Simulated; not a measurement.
Run on PbS (R3m, 2 atoms in the cell): relaxation of cell and atoms.

Method of the run: LDA (PW92), default PAW files made with PBE (plane waves).

The change in words: atoms on their sites; relax: default → cell and atoms. Reference geometry:
```xyz
2
Lattice="2.1190 1.2234 3.4623 -2.1190 1.2234 3.4623 0.0000 -2.4468 3.4623" Properties=species:S:1:pos:R:3 pbc="T T T"
Pb     0.0000     0.0000    10.2350
S      0.0000     0.0000     4.9341
```

Reference input (self-consistent single point, DFT, LDA (PW92), plane waves, default PAW files made with PBE): basis.ecutwfc = 30.9 Ry; kpoints.mp_grid.grid = 7 7 7; hamiltonian.xc = lda; hamiltonian.pseudopotentials = {kind: paw} (the program's default PAW files); scf.occupations.method = fermi_dirac; scf.occupations.width = 0.0037 Ry. This run's input differs from it in these lines:

```diff
@@ -6,3 +6,3 @@
   atoms:
-    - { symbol: Pb, position_ang: [-0.000000, 0.000000, 10.235005] }
+    - { symbol: Pb, position_ang: [0.000000, -0.000000, 10.185003] }
     - { symbol: S, position_ang: [0.000000, 0.000000, 4.934123] }
@@ -21,2 +21,4 @@
     width: 0.0037 Ry
+relax:
+  cell: {}
 output:
```

Log, with long lists cut:

```
   [... SCF lines of the steps left out ...]
relax step   1: F+E_penalty+E_count = -12472.90239747 eV  Δ(F+E_penalty+E_count) = +0.000e0 eV  max|allowed force component| = 7.486e-3 eV/Å  Δτ_max = 0.0000 Å  P = -4.172 GPa  Ω = 53.853 Å³  (6 SCF iters, dr2 threshold 1.00e-7 eV, accepted)
relax step   2: F+E_penalty+E_count = -12472.93994143 eV  Δ(F+E_penalty+E_count) = -3.754e-2 eV  max|allowed force component| = 5.458e-2 eV/Å  Δτ_max = 0.0036 Å  P = +2.956 GPa  Ω = 47.846 Å³  energy of the carried Pulay correction = +6.142e-4 eV  [...]
   [... lines left out ...]
relax step   5: F+E_penalty+E_count = -12472.95871416 eV  Δ(F+E_penalty+E_count) = -5.406e-4 eV  max|allowed force component| = 1.984e-3 eV/Å  Δτ_max = 0.0197 Å  P = -0.003 GPa  Ω = 49.867 Å³  energy of the carried Pulay correction = +3.996e-4 eV  [...]
relax step   6: F+E_penalty+E_count = -12472.95836212 eV  Δ(F+E_penalty+E_count) = +3.520e-4 eV  max|allowed force component| = 1.987e-3 eV/Å  Δτ_max = 0.0000 Å  P = -0.008 GPa  Ω = 49.867 Å³  stress off target by 1.20e-2 GPa  SCF on the basis [...]
basis re-selected at this cell: Δ(F+E_penalty+E_count) = +3.520e-4 eV, ΔP = -0.004 GPa vs the last step
the relaxation is at rest under the 6 symmetry operations that the run kept from its start: a minimum is not shown …
Free energy (F): -12472.958362 eV
Internal energy: -12472.958352 eV  (E = F + TS)
E sigma→0 (E₀):  -12472.958357 eV
Entropy (-TS):   -0.000010 eV (-0.005 meV/atom)
Fermi energy:    8.962699 eV
--- Forces (eV/Å), atoms counted from 1 ---
  atom   1  Pb    -0.00000000     0.00000000    -0.00198674
   [... lines left out ...]
  cell:  # Å, volume = 49.8674 Å³
    - [2.0656480454391204, 1.1926024550853003, 3.373753817279459]
    - [-2.0656480454391204, 1.1926024550853003, 3.373753817279459]
    - [-4.300965453279315e-34, -2.385204910170601, 3.373753817279459]
  atoms:
    - { symbol: Pb, position: [0.9779641475004881, 0.9779641475004881, 0.9779641475004881] }
    - { symbol: S, position: [0.4776428097402226, 0.4776428097402226, 0.4776428097402226] }
```

The run converged.  The full log also holds: “iter 5 did not close the SCF: its close was put off for the readings that it lacked (scf_convergence_deferred on its scf_iter line)”. The full log also holds: “iter 4 did not close the SCF: its close was put off for the readings that it lacked (scf_convergence_deferred on its scf_iter line)”.

Summary of the result:
```
Property                                                                                                                Value
-----------------------------------------------  ----------------------------------------------------------------------------
Free energy E − TS (on the zero of these files)                                                                -12472.9584 eV
Gap on the k-point mesh                                                                                               0.85 eV
Pressure                                                                                                            -0.01 GPa
Largest force (vector length)                                                                                      0.002 eV/Å
Final cell                                       a = 4.1318 Å, b = 4.1318 Å, c = 4.1318 Å, α = 59.99°, β = 59.99°, γ = 59.99°
Final volume per atom                                                                                                24.93 Å³
Relaxation steps                                                                                                            6
```

The starting cell comes from a database of computed structures (which also holds hypothetical and non-ambient phases and stackings), without a prior relaxation at this level. Its lattice was rescaled by up to half a per cent. Spin-orbit coupling is off. The relaxed structure is almost rocksalt, whose band edges lie at L. The Γ-centred 7 × 7 × 7 mesh has no point there, so the gap on the mesh is much wider than the true gap at this level. The relaxation keeps the symmetry of its start, so its end need not be a minimum. The program's pressure includes its estimate of the finite-basis (Pulay) stress.

Keys are those of the program.
